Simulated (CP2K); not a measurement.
Worked example: self-consistent single point of GeTe (R3m, 2 atoms in the cell) in CP2K.

Method of the run: LDA (Pade form), GPW, DZVP-MOLOPT-SR-GTH basis, GTH-PADE potentials (GTH_POTENTIALS) in CP2K.

```
GeTe
1.0
    4.34818     0.00000     0.00000
    2.38010     3.63893     0.00000
    2.38010     1.28726     3.40364
Ge Te
1 1
Direct
  0.99223   0.99223   0.99223
  0.52878   0.52878   0.52878
```

Reference input (self-consistent single point, DFT PBE, GPW, DZVP-MOLOPT-SR-GTH basis, GTH-PBE potentials (GTH_POTENTIALS)): CUTOFF = 400 Ry; REL_CUTOFF = 40 Ry; KPOINTS/SCHEME = MONKHORST-PACK 8 8 8; GAMMA_CENTERED = T; XC_FUNCTIONAL = PBE; Ge/BASIS_SET = DZVP-MOLOPT-SR-GTH-q4; Ge/POTENTIAL = GTH-PBE-q4; Te/BASIS_SET = DZVP-MOLOPT-SR-GTH-q6; Te/POTENTIAL = GTH-PBE-q6; METHOD = GPW; EPS_DEFAULT = 1e-10; NGRIDS = 4. This run's input differs from it in these lines:

```diff
@@ -40,3 +40,3 @@
     &XC
-      &XC_FUNCTIONAL PBE
+      &XC_FUNCTIONAL PADE
       &END XC_FUNCTIONAL
@@ -71,3 +71,3 @@
       BASIS_SET DZVP-MOLOPT-SR-GTH-q4
-      POTENTIAL GTH-PBE-q4
+      POTENTIAL GTH-PADE-q4
     &END KIND
@@ -75,3 +75,3 @@
       BASIS_SET DZVP-MOLOPT-SR-GTH-q6
-      POTENTIAL GTH-PBE-q6
+      POTENTIAL GTH-PADE-q6
     &END KIND
```

Output (repeated stretches shortened):

```
 SCF WAVEFUNCTION OPTIMIZATION

  Step     Update method      Time    Convergence         Total energy    Change
     1 NoMix/Diag. 0.30E+00      -     0.48927763       -12.2779441873 -1.23E+01
     2 Broy./Diag. 0.30E+00      -     0.00445334       -12.2791707743 -1.23E-03
     3 Broy./Diag. 0.30E+00      -     0.01808030       -12.2310907208  4.81E-02
     4 Broy./Diag. 0.30E+00      -     0.00043408       -12.2345135241 -3.42E-03
     5 Broy./Diag. 0.30E+00      -     0.00108677       -12.2266637307  7.85E-03
     6 Broy./Diag. 0.30E+00      -     0.00024852       -12.2258215557  8.42E-04
   [... 6 lines left out ...]
    13 Broy./Diag. 0.30E+00      -     0.00000048       -12.2269380485  4.60E-06
    14 Broy./Diag. 0.30E+00      -     0.00000062       -12.2269339700  4.08E-06
    15 Broy./Diag. 0.30E+00      -     0.00000013       -12.2269325125  1.46E-06
    16 Broy./Diag. 0.30E+00      -     0.00000009       -12.2269320187  4.94E-07
  *** SCF run converged in    16 steps ***

  Overlap energy of the core charge distribution:               0.00000000038890
  Self energy of the core charge distribution:                -26.01995116394162
  Core Hamiltonian energy:                                      5.42281761320251
  Hartree energy:                                              11.30647166409293
  Exchange-correlation energy:                                 -2.93627013241052

  Total energy:                                               -12.22693201866779

 ENERGY| Total FORCE_EVAL ( QS ) energy [hartree]            -12.226932064665663

 FORCES| Atomic forces [hartree/bohr]
 FORCES|   Atom     x               y               z               |f|
 FORCES|      1  3.31465128E-03  1.79268761E-03  1.23860568E-03   3.96670972E-03
   [... lines left out ...]

 STRESS| Analytical stress tensor [bar]
 STRESS|                        x                   y                   z
 STRESS|      x       -6.96742303846E+03  -2.16131926662E+03  -1.49358545357E+03
 STRESS|      y       -2.16131926662E+03  -4.14013652970E+03  -8.07738998111E+02
 STRESS|      z       -1.49358545357E+03  -8.07738998111E+02  -3.52904008725E+03
 STRESS| 1/3 Trace                                            -4.87886655180E+03
```

The run converged in 16 iterations. Against the reference run the pressure goes from 3.95 to -0.49 GPa, the largest force goes from 0.397 to 0.204 eV/Å and the gap on the mesh moves little (0.474 to 0.469 eV).

The starting cell comes from a database of computed structures (which also holds hypothetical and non-ambient phases and stackings), without a prior relaxation at this level. Its lattice was rescaled by a random factor within 2.5 % of one. Spin-orbit coupling is off. Values carry the incompleteness of an atom-centred basis.
